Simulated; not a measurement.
**PbO2: pressure series**

Consider PbO2 in the rutile structure (space group P4_2/mnm, No. 136).

Space group P4₂/mnm (No. 136); a = 5.082 Å, b = 5.082 Å, c = 3.444 Å, α = 90.00°, β = 90.00°, γ = 90.00°

| atom | site | symmetry | x | y | z |
|---|---|---|---|---|---|
| Pb | 2a | m.mm | 0.0000 | 0.0000 | 0.0000 |
| O | 4f | m.2m | 0.3080 | 0.3080 | 0.0000 |

Cell and atoms are relaxed at each pressure.

Method: plane-wave PAW DFT at the PBE level (unnamed code 420 eV), no SOC.

```csv
case,volume per atom,c/a ratio
base,14.82 Å³,0.678
pressure −2 GPa,(withheld),(withheld)
pressure −1 GPa,14.96 Å³,0.675
pressure 0.9 GPa,14.70 Å³,0.680
pressure 2.1 GPa,14.55 Å³,0.683
pressure 4.5 GPa,14.27 Å³,0.688
pressure 9 GPa,13.83 Å³,0.697
pressure 15 GPa,13.35 Å³,0.706
pressure 22.5 GPa,12.86 Å³,0.717
pressure 30 GPa,12.46 Å³,0.728
```

Q: Fill in the withheld entries from the trend.

A: 
- pressure −2 GPa, volume per atom: 15.12 Å³
- pressure −2 GPa, c/a ratio: 0.672

Load acts through the strain it causes; cell and atoms are relaxed under it. No phonon test of stability was made. No other phases were tried under pressure. All final runs are without spin polarisation.
